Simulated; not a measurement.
Related cells compared by their density of states at the Fermi level.

Cell A: TaC (rock salt, Fm-3m), 2 atoms in the cell, k-point mesh 14×14×14 on the run's own vectors.
```
CELL_PARAMETERS angstrom
      0.00000     2.23781     2.23781
      2.23781     0.00000     2.23781
      2.23781     2.23781     0.00000
ATOMIC_POSITIONS crystal
  Ta 0.00000 0.00000 0.00000
  C  0.50000 0.50000 0.50000
```

Cell B: WC (rock salt, Fm-3m), 2 atoms in the cell; this is a structure built by hand that this text hasn't matched to a measured one; spin state with PBE: run without spin, k-point mesh 14×14×14 on the run's own vectors.
```
WC
1.0
    0.00000     2.19000     2.19000
    2.19000     0.00000     2.19000
    2.19000     2.19000     0.00000
W C
1 1
Direct
  0.00000   0.00000   0.00000
  0.50000   0.50000   0.50000
```

Plane-wave PAW calculations with the program, its default PAW set, cutoff 420 eV. The structures are at rest with PBE. Neutral cells; Fermi-Dirac smearing of at most 0.05 eV in the solids, energies taken to zero width. Spin-orbit coupling is left out. A dispersion term ran beside these levels; it doesn't touch the electrons. Both spins, broadened by a Gaussian of 0.2 eV on the run's mesh.

Q: What does PBE give for the density of states at the Fermi level of each cell (states/eV per atom)?

A: 
```json
[
 {"cell": "A", "PBE": "0.37"},
 {"cell": "B", "PBE": "0.53"}
]
```

With PBE the value of B exceeds that of A by 0.16 states/eV per atom.
